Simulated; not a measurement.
Start from Ga2O3 in the corundum structure (space group R-3c, No. 167; a = 5.0579 Å, c = 13.6242 Å (hexagonal axes)). Axes: x lies along a and z along c of the hexagonal cell.

All numbers come from PBE (PAW, scalar-relativistic without spin-orbit coupling), earlier PAW set.

Before the change:

- Smallest direct gap = 2.64 eV
- Band gap = 2.41 eV

Modification: tensor shear ε_xy = +0.74 % (engineering shear γ = 0.0148); the atoms relax in the strained cell.

Problem. Predict the new smallest direct gap, stress, band gap and energy relative to the base.

Solution. The smallest direct gap shrinks by 0.024 eV to 2.61 eV; the stress (xx, yy, zz, yz, xz, xy; compression positive) amounts to (0.07, 0.01, 0.03, -0.01, -0.25, -1.41) GPa; the band gap is still 2.41 eV; the energy rises by 0.7 meV/atom.

Stability against distortions was not tested.
